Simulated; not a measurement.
Starting geometry of a relaxation of a model of amorphous Hf18O37K2, as a machine-learned potential (CHGNet) left it. It is a model cell: composition and starting density were chosen by hand, and all elements were melted together.

```
Hf18K2O37
1.0
    9.14272     0.00000     0.00000
    0.00000     9.14272     0.00000
    0.00000     0.00000     9.14272
Hf O K
18 37 2
Direct
  0.13436   0.95289   0.15320
  0.53849   0.12216   0.67606
  0.17954   0.50233   0.64825
  0.23826   0.60959   0.07641
  0.17066   0.24266   0.94808
  0.82570   0.07964   0.05542
  0.52017   0.57617   0.76221
  0.76410   0.35611   0.29268
  0.81984   0.96965   0.44315
  0.75290   0.84458   0.80746
  0.31708   0.86441   0.85066
  0.86289   0.45112   0.94831
  0.20738   0.12875   0.53059
  0.88137   0.64062   0.54353
  0.51520   0.34324   0.02100
  0.90398   0.28350   0.64873
  0.35467   0.38512   0.35490
  0.84143   0.74873   0.14699
  0.41585   0.22493   0.86908
  0.29827   0.57690   0.27620
  0.24578   0.66393   0.80167
  0.67507   0.05046   0.84361
  0.15714   0.27595   0.72154
  0.43421   0.53940   0.97938
  0.32484   0.99288   0.66652
  0.88771   0.85322   0.63174
  0.65059   0.42356   0.84870
  0.68910   0.90585   0.10886
  0.78697   0.66381   0.93987
  0.22428   0.00666   0.34657
  0.55907   0.40607   0.26625
  0.16469   0.34715   0.46060
  0.39762   0.50946   0.58602
  0.09965   0.65206   0.52233
  0.95430   0.49676   0.72848
  0.75865   0.14027   0.30555
  0.69047   0.65232   0.65747
  0.97882   0.10945   0.53361
  0.09610   0.45376   0.99211
  0.86417   0.42968   0.46917
  0.32200   0.29169   0.14257
  0.91861   0.91383   0.94671
  0.85388   0.51524   0.16737
  0.93433   0.93777   0.24765
  0.06432   0.73572   0.12327
  0.03437   0.15870   0.11457
  0.69811   0.24820   0.61079
  0.52130   0.79536   0.82177
  0.92191   0.23955   0.86948
  0.78755   0.74277   0.37092
  0.72887   0.28700   0.06800
  0.19811   0.02537   0.94266
  0.62059   0.96664   0.53978
  0.32323   0.82227   0.07392
  0.41490   0.21017   0.49413
  0.49202   0.03145   0.24508
  0.39341   0.77583   0.45093
```

The numbers are results of PBE, scalar-relativistic without spin-orbit coupling (plane waves to 420 eV, PAW), not measurements. Sampling: the zone centre alone; Fermi-Dirac width 0.02 eV; no spin polarisation. The cell may change its shape at fixed volume.

Cut-offs for bonds: Hf-Hf 3.34 Å, Hf-O 2.56 Å, Hf-K 3.91 Å, O-O 1.58 Å, O-K 3.23 Å, K-K 4.47 Å. Two cations that share two anions don't count as bonded, nor two that share one unless they lie closer than Hf-Hf 3.25 Å, Hf-K 3.80 Å, K-K 4.34 Å.

Task: What does the relaxation do?

Result: The energy falls by 26 meV/atom in 17 steps, and the largest force component goes from 0.41 to 0.017 eV/Å. The calculation finished and met its thresholds. Stress components of up to 4.1 GPa stay. Mean coordination at one set of cut-offs (metal atoms count anions alone where O, N, F or Cl are present): Hf 6.06 to 6.17, O 3.30 to 3.35, K 6.50 to 6.50.

Task: How do the atoms move (Å, apart from the cell's own change and a common shift)?

Result: 
```json
[
 {"atom": "O47", "dx": "0.41", "dy": "-0.53", "dz": "-0.20"},
 {"atom": "O19", "dx": "0.32", "dy": "-0.44", "dz": "0.07"},
 {"atom": "O24", "dx": "-0.23", "dy": "-0.20", "dz": "-0.27"},
 {"atom": "O21", "dx": "-0.19", "dy": "0.25", "dz": "0.09"},
 {"atom": "Hf5", "dx": "-0.23", "dy": "0.03", "dz": "0.18"},
 {"atom": "Hf16", "dx": "0.24", "dy": "0.02", "dz": "-0.08"},
 {"atom": "O42", "dx": "0.07", "dy": "-0.10", "dz": "0.19"},
 {"atom": "O27", "dx": "-0.07", "dy": "-0.12", "dz": "-0.18"},
 {"atom": "O22", "dx": "0.22", "dy": "-0.02", "dz": "0.01"},
 {"atom": "O38", "dx": "0.22", "dy": "-0.03", "dz": "0.01"},
 {"atom": "Hf9", "dx": "-0.03", "dy": "0.13", "dz": "0.16"},
 {"atom": "O20", "dx": "0.19", "dy": "0.01", "dz": "-0.09"},
 {"atom": "O28", "dx": "-0.01", "dy": "-0.10", "dz": "-0.16"},
 {"atom": "O55", "dx": "0.12", "dy": "0.13", "dz": "0.08"},
 {"atom": "O23", "dx": "0.09", "dy": "0.14", "dz": "0.10"},
 {"atom": "O45", "dx": "0.00", "dy": "-0.05", "dz": "0.18"},
 {"atom": "O36", "dx": "-0.10", "dy": "-0.05", "dz": "-0.14"},
 {"atom": "Hf1", "dx": "-0.15", "dy": "-0.03", "dz": "-0.08"},
 {"atom": "Hf2", "dx": "0.16", "dy": "-0.02", "dz": "-0.05"},
 {"atom": "O44", "dx": "-0.03", "dy": "0.03", "dz": "0.17"},
 {"atom": "O53", "dx": "-0.09", "dy": "-0.14", "dz": "-0.02"},
 {"atom": "O39", "dx": "-0.09", "dy": "0.05", "dz": "0.13"},
 {"atom": "Hf11", "dx": "0.04", "dy": "0.15", "dz": "0.00"},
 {"atom": "Hf3", "dx": "-0.02", "dy": "0.12", "dz": "0.10"},
 {"atom": "O46", "dx": "-0.12", "dy": "0.00", "dz": "0.09"},
 {"atom": "Hf4", "dx": "-0.04", "dy": "0.11", "dz": "-0.09"},
 {"atom": "O30", "dx": "0.04", "dy": "0.11", "dz": "-0.09"},
 {"atom": "O54", "dx": "-0.10", "dy": "0.09", "dz": "0.05"},
 {"atom": "Hf13", "dx": "0.12", "dy": "0.07", "dz": "0.00"},
 {"atom": "Hf6", "dx": "-0.12", "dy": "-0.05", "dz": "0.06"},
 {"atom": "O43", "dx": "-0.10", "dy": "0.02", "dz": "0.09"},
 {"atom": "O29", "dx": "-0.11", "dy": "-0.08", "dz": "0.00"},
 {"atom": "O31", "dx": "-0.04", "dy": "-0.12", "dz": "-0.03"},
 {"atom": "O33", "dx": "-0.06", "dy": "0.11", "dz": "-0.01"},
 {"atom": "O40", "dx": "-0.09", "dy": "0.00", "dz": "0.08"},
 {"atom": "O25", "dx": "0.09", "dy": "0.03", "dz": "-0.08"},
 {"atom": "O49", "dx": "0.03", "dy": "0.10", "dz": "-0.04"},
 {"atom": "K57", "dx": "-0.07", "dy": "0.08", "dz": "-0.03"},
 {"atom": "O50", "dx": "-0.08", "dy": "0.08", "dz": "0.03"},
 {"atom": "O35", "dx": "0.07", "dy": "0.08", "dz": "0.05"},
 {"atom": "O34", "dx": "-0.04", "dy": "-0.08", "dz": "-0.07"},
 {"atom": "O26", "dx": "0.02", "dy": "0.02", "dz": "0.11"},
 {"atom": "O51", "dx": "0.01", "dy": "0.01", "dz": "-0.11"},
 {"atom": "O52", "dx": "-0.05", "dy": "0.09", "dz": "-0.03"},
 {"atom": "Hf7", "dx": "0.09", "dy": "0.03", "dz": "-0.02"},
 {"atom": "Hf10", "dx": "-0.05", "dy": "-0.05", "dz": "0.07"},
 {"atom": "K56", "dx": "-0.05", "dy": "-0.04", "dz": "-0.07"},
 {"atom": "Hf15", "dx": "-0.05", "dy": "-0.04", "dz": "-0.08"},
 {"atom": "Hf8", "dx": "-0.07", "dy": "-0.06", "dz": "-0.03"},
 {"atom": "O41", "dx": "-0.05", "dy": "0.01", "dz": "-0.08"},
 {"atom": "Hf17", "dx": "-0.02", "dy": "0.07", "dz": "0.02"},
 {"atom": "Hf14", "dx": "0.00", "dy": "0.07", "dz": "-0.01"},
 {"atom": "Hf18", "dx": "0.01", "dy": "0.03", "dz": "0.07"},
 {"atom": "Hf12", "dx": "-0.05", "dy": "0.02", "dz": "0.02"},
 {"atom": "O37", "dx": "0.02", "dy": "0.03", "dz": "-0.04"},
 {"atom": "O32", "dx": "0.03", "dy": "0.02", "dz": "-0.04"},
 {"atom": "O48", "dx": "-0.03", "dy": "0.00", "dz": "0.02"}
]
```
